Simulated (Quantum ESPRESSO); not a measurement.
**How far to go with the k-point mesh: AlN (R3m, 2 atoms in the cell)**

```xyz
2
Lattice="0.0000 2.2010 2.2010 2.2010 0.0000 2.2010 2.2010 2.2010 0.0000" Properties=species:S:1:pos:R:3 pbc="T T T"
Al     0.0289     0.0289     0.0289
N      1.1005     1.1005     1.1005
```

Method: PBEsol, PseudoDojo standard norm-conserving (PBESOL) pseudopotentials (plane waves; Quantum ESPRESSO).

Base settings: ecutwfc = 85 Ry; occupations = smearing; smearing = fd; degauss = 0.0036749 Ry; potentials = {Al: Al.upf, N: N.upf}; K_POINTS = automatic 10 10 10 0 0 0; conv_thr = 1e-09 Ry; mixing_beta = 0.7.

The second cell is the first with its lattice scaled by 0.98.

Only quantities that move along the ladder and can be compared are tabulated.

The count of work is k-points × plane waves × bands × iterations; it is no time. Core times come from one kind of shared machine, to one figure; runs under 30 s give none.

The starting cell has typed, rounded lattice constants, without a prior relaxation at this level. Its lattice was rescaled by up to half a per cent. One atom was moved a little off its site on purpose. In the base run, with a pressure of about -3 GPa the cell is away from its equilibrium volume at this level.

```tsv
K_POINTS	free energy less the last step's (meV/atom)	energy of the compressed cell less the first (meV/atom)	pressure (GPa)	largest difference of a force vector from the last step's (eV/Å)	gap on the mesh (eV)	count of work / last	core time / last (rough)
automatic 2 2 2 0 0 0	735.79	30.56	1.35	0.010	2.604	0.0019	–
automatic 3 3 3 0 0 0	103.07	13.84	-2.65	0.001	3.780	0.0029	–
automatic 4 4 4 0 0 0	19.38	12.37	-2.99	0.001	3.073	0.0058	–
automatic 5 5 5 0 0 0	4.13	12.17	-3.02	0.000	3.666	0.0084	–
automatic 6 6 6 0 0 0	0.99	12.17	-3.03	0.000	3.101	0.014	–
automatic 7 7 7 0 0 0	0.25	12.17	-3.02	0.000	3.399	0.021	–
automatic 8 8 8 0 0 0	0.07	12.17	-3.02	0.000	3.103	0.029	–
automatic 9 9 9 0 0 0	0.02	12.17	-3.02	0.000	3.284	0.042	–
automatic 10 10 10 0 0 0	0.01	12.17	-3.02	0.000	3.103	0.052	–
automatic 11 11 11 0 0 0	0.00	12.17	-3.02	0.000	3.225	0.065	–
automatic 12 12 12 0 0 0	0.00	12.17	-3.02	0.000	3.103	0.084	0.1
automatic 14 14 14 0 0 0	0.00	12.17	-3.02	0.000	3.103	0.13	0.1
automatic 15 15 15 0 0 0	0.00	12.17	-3.02	0.000	3.169	0.17	0.2
automatic 17 17 17 0 0 0	0.00	12.17	-3.02	0.000	3.154	0.22	0.3
automatic 18 18 18 0 0 0	0.00	12.17	-3.02	0.000	3.103	0.26	0.2
automatic 20 20 20 0 0 0	0.00	12.17	-3.02	0.000	3.103	0.38	0.4
automatic 23 23 23 0 0 0	0.00	12.17	-3.02	0.000	3.131	0.57	0.6
automatic 25 25 25 0 0 0	0.00	12.17	-3.02	0.000	3.127	0.72	0.7
automatic 28 28 28 0 0 0	0.00	12.17	-3.02	0.000	3.103	1.0	1
```

Coarsest K_POINTS that holds the energy of the compressed cell less the first within 1 meV/atom of the last step, with all finer ones: automatic 4 4 4 0 0 0, at 0.0058 of the last step's count of work; the step before is off by 1.7 meV/atom.

Coarsest K_POINTS that holds the pressure within 0.2 GPa of the last step, with all finer ones: automatic 4 4 4 0 0 0, at 0.0058 of the last step's count of work; the step before is off by 0.37 GPa.

Coarsest K_POINTS that holds the free energy within 2 meV/atom of the last step, with all finer ones: automatic 6 6 6 0 0 0, at 0.014 of the last step's count of work; the step before is off by 4.1 meV/atom.

The energy difference between the two cells stays within 1 meV/atom of the last step's from automatic 4 4 4 0 0 0 on, the total only from automatic 6 6 6 0 0 0 on: much of the error is common to both cells and cancels.

The gap on the mesh jumps up and down from mesh to mesh; it is no smooth measure of convergence.
